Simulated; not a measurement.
**Element substitutions in hypothetical zinc blende NaI**

Base system: NaI in the zinc blende structure (space group F-43m, No. 216; a = 7.163 Å; a hypothetical phase, not in the database extracts checked).

Each row replaces one element on all its sites; cell and atoms are relaxed.

Method: plane-wave PAW DFT at the PBE level (unnamed code 420 eV), no spin-orbit coupling.

Task: Only one of these has no band gap. Which?
A) Na → K
B) I → Sb
C) Na → Cs
D) I → Cl

Result: B, I → Sb. Computed: I → Sb: zero; I → Cl: 4.85 eV; Na → Cs: 3.72 eV; Na → K: 3.90 eV

With I present, leaving out spin-orbit coupling can change the band edges. Stability against distortions was not tested. As relaxed here, NaSb, NaCl, CsI and KI are hypothetical phases, not in the database extracts checked. All final runs are without spin polarisation.
